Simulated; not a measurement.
**How far PBE and r2SCAN part for HgSe, biaxial strain −1.02 %, plane normal [111], relaxed out of plane**

The parent structure is HgSe in the zinc blende structure (space group F-43m, No. 216; a = 6.2600 Å). Axes: x, y, z lie along the cube axes.

(Cell as relaxed with PBE.)

Levels (PAW): PBE (420 eV, without spin-orbit coupling); r2SCAN (500 eV, spin-orbit coupling left out).

Each level relaxes its own structure.

```tsv
base	PBE	r2SCAN
volume per atom	30.66 Å³	29.55 Å³
lattice parameter a	6.260 Å	6.183 Å
band gap	zero	zero
```

The change: biaxial strain −1.02 %, plane normal [111], relaxed out of plane (Cartesian); in-plane vectors clamped, the third vector and the atoms free.

```tsv
quantity	PBE	r2SCAN
shortest interatomic distance	2.699 Å	[?]
energy relative to the base (free energy F)	+1.5 meV/atom	[?]
pressure (mean of the normal stresses, compression positive)	0.5 GPa	[?]
```

Given the PBE results, estimate those of r2SCAN.


- shortest interatomic distance, r2SCAN: 2.667 Å
- energy relative to the base (free energy F), r2SCAN: +1.5 meV/atom
- pressure (mean of the normal stresses, compression positive), r2SCAN: 0.6 GPa

PBE's shortest interatomic distance lies 0.032 Å above r2SCAN's (1.2 %); the two agree on the energy relative to the base. Neither level is exact; r2SCAN is the comparison here, not a measurement.

A case with no gap was solved on a k-mesh chosen for an insulator, which is coarse for it. With Hg present, leaving out spin-orbit coupling can change the band edges. Stability against distortions was not tested. All final runs are without spin polarisation. The zero or small gap of HgSe can change with the level of theory.
